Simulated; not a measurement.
Starting structure for H2O on the 1x1 (111) surface of fcc Ni, ferromagnetic, one in a 2x2 cell, started at the site 'top Ni'.

```xyz
19
Lattice="4.9771 0.0000 0.0000 -2.4886 4.3103 0.0000 0.0000 0.0000 25.5000" Properties=species:S:1:pos:R:3 pbc="T T T"
Ni     0.0000     1.4368     9.7295
Ni    -1.2443     3.5919     9.7295
Ni     2.4886     1.4368     9.7295
Ni     1.2443     3.5919     9.7295
Ni     1.2443     0.7184    11.7361
Ni     0.0000     2.8736    11.7361
Ni     3.7329     0.7184    11.7361
Ni     2.4886     2.8736    11.7361
Ni     0.0000     0.0000    13.7639
Ni    -1.2443     2.1552    13.7639
Ni     2.4886     0.0000    13.7639
Ni     1.2443     2.1552    13.7639
Ni     0.0000     1.4368    15.7705
Ni    -1.2443     3.5919    15.7705
Ni     2.4886     1.4368    15.7705
Ni     1.2443     3.5919    15.7705
O      0.0000     1.4368    18.1305
H      0.6000     2.2068    18.2805
H      0.6000     0.6668    18.2805
```

The numbers are results of PBE (plane waves to 420 eV, PAW), not measurements.

Set-up: 19 atoms, 6.0 Å thick at the start under the adsorbate (thin: gaps and levels are the slab's own); mesh 7x7x1; 0.1 eV smearing; dipole correction on; 8 atoms held, the rest relaxed; no symmetry held; spin-polarised, no spin-orbit, no U, no dispersion correction. Held atoms (counted from 1): 1, 2, 3, 4, 5, 6, 7, 8.

Problem. Which atoms move most when this structure relaxes, how far, and what energy is gained?

Solution. the energy falls by 0.050 eV. The run ends with a moment of 10.5 μB a cell. At the end it is bonded to Ni. In PBE it is, or lies within 0.03 eV of, the lowest of the starts that converged. Moves over a fifth of the largest (Å, atoms counted from 1):

```csv
atom,Δx,Δy,Δz
H19,0.28,0.13,-0.13
O17,0.15,0.01,0.02
H18,0.00,0.10,-0.10
Ni13,-0.01,0.00,0.10
```

Path of the relaxation:

| step | E − E_final (eV) | largest force component (eV/Å) |
|---|---|---|
| 1 | 0.050 | 0.630 |
| 2 | 0.027 | 0.925 |
| 3 | 0.027 | 0.745 |
| 4 | 0.001 | 0.127 |
| 5 | 0.000 | 0.018 |
| 6 | 0.000 | 0.018 |
